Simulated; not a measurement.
Subject: the formation energy of BaTiO3 (cubic perovskite, Pm-3m) from the elements. Reaction: Ti (hcp) + Ba (bcc) + 3/2 O2 (gas) → BaTiO3 (cubic perovskite). The sign is products less reactants. The value is per atom of the solid.

BaTiO3 (cubic perovskite, Pm-3m), 5 atoms in the cell; spin state with PBE: run without spin, k-point mesh 8×8×8 on the run's own vectors.
```yaml
crystal:
  lattice:
    - [4.01891, 0.00000, 0.00000]
    - [0.00000, 4.01891, 0.00000]
    - [0.00000, 0.00000, 4.01891]
  atoms:
    - { symbol: Ba, position: [0.50000, 0.50000, 0.50000] }
    - { symbol: Ti, position: [0.00000, 0.00000, 0.00000] }
    - { symbol: O, position: [0.50000, 0.00000, 0.00000] }
    - { symbol: O, position: [0.00000, 0.50000, 0.00000] }
    - { symbol: O, position: [0.00000, 0.00000, 0.50000] }
```

Ti (hcp, P6₃/mmc), 2 atoms in the cell; spin state with PBE: run without spin, k-point mesh 24×24×14 on the run's own vectors. Conventional cell: a = 2.940 Å, b = 2.940 Å, c = 4.654 Å, α = 90.00°, β = 90.00°, γ = 120.00°.

Ba (bcc, Im-3m), 1 atom in the cell, k-point mesh 18×18×18 on the run's own vectors. Conventional cell: a = b = c = 5.020 Å, α = β = γ = 90.00°.

An isolated O2 molecule (triplet) in a box of 11 × 11 × 13 Å.

Plane-wave PAW calculations with the program, its default PAW set, cutoff 420 eV, 500 eV for r2SCAN. The structures are at rest with PBE; other levels are single points on them. HSE06 runs on coarser k-point meshes, mended by the PBE difference between the two meshes. Some cells are metallic or hold partly filled levels, where a hybrid on a coarse mesh is less sure. Neutral cells; Fermi-Dirac smearing of at most 0.10 eV in the solids, energies taken to zero width. The lattices are those relaxed with PBE, so at other levels the solids can be strained, which adds to the spread. A dispersion term (D3(BJ), or D4 for r2SCAN) was computed beside these levels and is taken off wherever the name lacks it. No zero-point or thermal terms. The structures are the rest points that the relaxations reached, not proven lowest. Spin-orbit coupling is left out.

Q: What is the computed value (r2SCAN)?

A: -3.40 eV/atom, for Ti (hcp) + Ba (bcc) + 3/2 O2 (gas) → BaTiO3 (cubic perovskite).

Q: What do the other levels give, and how wide is the spread?

A: 
```csv
Functional,value (eV/atom),less r2SCAN
HSE06,-3.23,0.17
```

The levels span 0.17 eV/atom, from r2SCAN (-3.40) to HSE06 (-3.23).
